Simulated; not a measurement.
A 120-atom cell of extra hole seeded on O in beta Ga2O3, charge +1, off equilibrium (a step of a relaxation). Computed with PBE, PAW (plane waves to 420 eV). Γ-point k-points, spin-polarised from a moment of 1 μB. The relaxation began from host sites, with small random moves and the surroundings of the seeded O (atom 11) distorted on purpose.

```
120
Lattice="12.455 0.000 0.002 0.000 9.250 0.000 -2.785 0.000 11.420" Properties=species:S:1:pos:R:3 pbc="T T T"
Ga    -0.106     0.046     4.599
Ga     1.556     1.614     1.647
Ga     3.425    -0.047     3.928
Ga     4.826     1.548     1.179
Ga     6.243     1.535     4.542
Ga     7.764    -0.009     1.796
Ga     9.529     1.549     3.914
Ga    11.078    -0.053     1.186
O     -1.013     1.594     4.230
O      1.938     0.002     0.615
O      1.359    -0.053     3.208
O      3.403     1.570     2.474
O      3.015     1.534     5.101
O      5.818    -0.003     1.476
O      5.260    -0.026     4.294
O      8.114     1.540     0.628
O      7.601     1.538     3.223
O      9.682    -0.005     2.478
O      9.186    -0.008     5.092
O     12.095     1.580     1.470
Ga    -1.380     0.007    10.242
Ga     0.146     1.547     7.496
Ga     1.904    -0.003     9.636
Ga     3.424     1.546     6.887
Ga     4.840     1.544    10.254
Ga     6.370    -0.001     7.513
Ga     8.138     1.538     9.621
Ga     9.656     0.003     6.892
O     -2.373     1.548     9.956
O      0.531    -0.010     6.371
O     -0.019    -0.005     8.936
O      2.068     1.539     8.187
O      1.570     1.548    10.796
O      4.432     0.008     7.181
O      3.851    -0.006     9.960
O      6.720     1.546     6.339
O      6.210     1.549     8.938
O      8.293     0.008     8.199
O      7.793     0.002    10.808
O     10.665     1.538     7.178
Ga     0.051     3.067     4.495
Ga     1.529     4.621     1.792
Ga     3.240     3.085     3.932
Ga     4.829     4.618     1.175
Ga     6.243     4.619     4.543
Ga     7.772     3.081     1.799
Ga     9.518     4.620     3.920
Ga    11.059     3.081     1.171
O     -0.986     4.633     4.247
O      1.887     3.083     0.619
O      1.378     3.056     3.280
O      3.454     4.617     2.480
O      2.960     4.620     5.095
O      5.829     3.082     1.474
O      5.243     3.076     4.239
O      8.114     4.629     0.626
O      7.608     4.628     3.237
O      9.691     3.083     2.483
O      9.176     3.083     5.093
O     12.043     4.632     1.470
Ga    -1.381     3.092    10.248
Ga     0.136     4.623     7.502
Ga     1.898     3.079     9.628
Ga     3.434     4.627     6.875
Ga     4.846     4.633    10.245
Ga     6.366     3.079     7.501
Ga     8.138     4.626     9.621
Ga     9.660     3.091     6.889
O     -2.383     4.628     9.945
O      0.490     3.089     6.326
O     -0.012     3.077     8.943
O      2.058     4.632     8.192
O      1.565     4.630    10.791
O      4.427     3.075     7.180
O      3.841     3.088     9.953
O      6.707     4.623     6.340
O      6.212     4.619     8.932
O      8.295     3.090     8.191
O      7.790     3.078    10.793
O     10.654     4.629     7.187
Ga    -0.043     6.141     4.537
Ga     1.566     7.551     1.712
Ga     3.311     6.111     3.934
Ga     4.819     7.701     1.173
Ga     6.235     7.703     4.533
Ga     7.757     6.171     1.793
Ga     9.526     7.717     3.915
Ga    11.054     6.170     1.183
O     -1.041     7.734     4.242
O      1.878     6.175     0.618
O      1.425     6.200     3.204
O      3.409     7.672     2.499
O      2.933     7.732     5.038
O      5.829     6.171     1.465
O      5.243     6.169     4.252
O      8.110     7.709     0.631
O      7.610     7.705     3.220
O      9.675     6.162     2.487
O      9.193     6.164     5.089
O     12.067     7.698     1.413
Ga    -1.378     6.173    10.241
Ga     0.145     7.710     7.495
Ga     1.902     6.173     9.632
Ga     3.434     7.715     6.878
Ga     4.854     7.708    10.242
Ga     6.371     6.176     7.507
Ga     8.131     7.711     9.637
Ga     9.651     6.171     6.886
O     -2.384     7.709     9.960
O      0.491     6.175     6.332
O     -0.017     6.161     8.933
O      2.070     7.707     8.189
O      1.567     7.702    10.793
O      4.421     6.165     7.181
O      3.850     6.158     9.956
O      6.721     7.709     6.328
O      6.208     7.712     8.934
O      8.294     6.167     8.203
O      7.799     6.169    10.794
O     10.659     7.717     7.182
```

Problem. Which atoms (counted from 1) feel the largest forces, and how much energy is released by the end of this relaxation?

Solution. 
| atom | Fx | Fy | Fz | size (eV/Å) |
|---|---|---|---|---|
| Ga82 | -0.24 | 3.24 | 1.98 | 3.81 |
| Ga2 | 0.24 | -2.12 | 1.80 | 2.79 |
| Ga3 | -2.05 | 0.65 | -0.79 | 2.29 |
| O90 | 0.34 | -1.74 | -1.36 | 2.23 |
| Ga1 | 1.69 | -0.70 | -0.74 | 1.97 |
| Ga41 | -0.81 | 0.72 | 1.24 | 1.64 |
Ga1, Ga2, Ga3 and Ga82 are the four neighbours of the seeded O11. They start pushed away from it, and the forces pull them back. Relaxation lowers the energy by 1.43 eV. With PBE the hole ends spread over many oxygens instead of staying on one, so this is mostly the energy of undoing the starting displacements, not that of forming a localised polaron.
